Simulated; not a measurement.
**Be(Se,Te): Be$_{4}$Se$_{3}$Te**

A 16-atom cell of Be(Se,Te) started in the zinc blende structure, site fractions Se 0.750, Te 0.250, short-range order -0.11 among the nearest mixed sites of the first mixed sublattice (0 is random, a negative value favours unlike neighbours), space group Amm2 at the end, an ordered arrangement that its symmetry holds.

The mixing enthalpy is taken against the end members in the zinc blende type, relaxed in the same cell and mesh.

Levels used, each named beside its values: PBE (plane waves to 420 eV, PAW); HSE06 (plane waves to 420 eV, PAW). Geometries and values that name no level are of the first. No spin–orbit coupling; with elements this heavy it can move edges by tenths of an eV. Its k-point mesh 4×4×4, Fermi–Dirac width 0.01 eV. HSE06 ran on meshes of its own (3×3×3); its edges and gaps are taken over the mesh and over extra points off it, mostly where PBE has its edges.

```
Item                                                                                                   Result
----------------------------------------------------------  -------------------------------------------------
volume per atom                                                                                      18.66 Å³
Be–Se bonds (within 1.22 times the sum of covalent radii)        2.270 Å on average, from 2.228 to 2.307 (24)
Be–Te bonds (within 1.22 times the sum of covalent radii)         2.382 Å on average, from 2.369 to 2.396 (8)
mixing enthalpy per site of the mixed sublattice                                                       67 meV
departure of the mean lattice parameter from Vegard's line  under 0.15 %, inside the noise of the relaxations
PBE gap over the mesh and listed points off it                                                        1.94 eV
HSE06 gap (3×3×3 mesh)                                                                                2.68 eV
```

```
CELL_PARAMETERS angstrom
      0.00064     5.30185     5.30634
      5.30698     0.00000     5.30698
      5.30634     5.30185     0.00064
ATOMIC_POSITIONS crystal
  Be 0.99503 0.99393 0.99503
  Be 0.01148 0.98852 0.51148
  Be 0.99503 0.51600 0.99503
  Be 0.99879 0.50121 0.49879
  Be 0.51148 0.98852 0.01148
  Be 0.49503 0.99393 0.49503
  Be 0.49879 0.50121 0.99879
  Be 0.49503 0.51600 0.49503
  Te 0.12510 0.12490 0.12510
  Se 0.12508 0.12461 0.62508
  Se 0.12439 0.62561 0.12439
  Se 0.12508 0.62523 0.62508
  Se 0.62508 0.12461 0.12508
  Te 0.62510 0.12490 0.62510
  Se 0.62508 0.62523 0.12508
  Se 0.62439 0.62561 0.62439
```
